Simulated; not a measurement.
Base system: BaTiO3 (space group P4mm, No. 99; a = 3.9851 Å, c = 4.2043 Å). Axes: x, y, z lie along a, b, c of the conventional cell.

Method: PBE, no SOC, earlier PAW set.

Modification: uniaxial strain ε_yy = +4.80 %, all other strain components held at zero, atoms relaxed at fixed cell.

Question: Predict the new stress.

Answer: The stress (xx, yy, zz, yz, xz, xy; compression positive) is (-4.42, -9.87, -2.97, 0.00, 0.00, 0.00) GPa.

Question: What happens to the energy relative to the base?

Answer: The energy rises by 21 meV/atom.

Stability against distortions was not tested. All final runs are without spin polarisation.
